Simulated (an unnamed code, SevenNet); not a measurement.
For InBi (P4/nmm, No. 129; start mp-23313), the machine-learned potential SevenNet-l3i5 (trained on PBE and PBE+U data) gives:

| Property | Result |
|---|---|
| lattice constant a | 4.956 Å |
| lattice parameter c | 5.116 Å |
| enthalpy of formation | -0.010 eV/atom |

Q: What does LDA in the unnamed code (plane waves, PAW) give for the same quantities?

A: 
- lattice constant a: 4.836 Å (drops by 2.4 %)
- lattice parameter c: 4.872 Å (decreases by 4.8 %)
- formation enthalpy: -0.009 eV/atom (moves by +0.001 eV/atom)

Changes are worked out from the printed values.

Unless a cell is named, each level is at its own relaxed cell (SevenNet-l3i5 31.41, LDA 28.48 Å³/atom).

Levels without +SOC leave out spin–orbit coupling, which shifts energies and cells of such heavy elements.

Caveats: the relaxation could not lower the start's symmetry, so the cell can be a saddle point above a distorted one (SevenNet-l3i5, LDA). The unnamed code's density-functional and Hartree–Fock values are scalar-relativistic unless marked +SOC, with PAW data made under PBE.

A start named mp-… is a Materials Project structure, which can be a computed phase never made.

The unnamed code is a program for electronic structure.
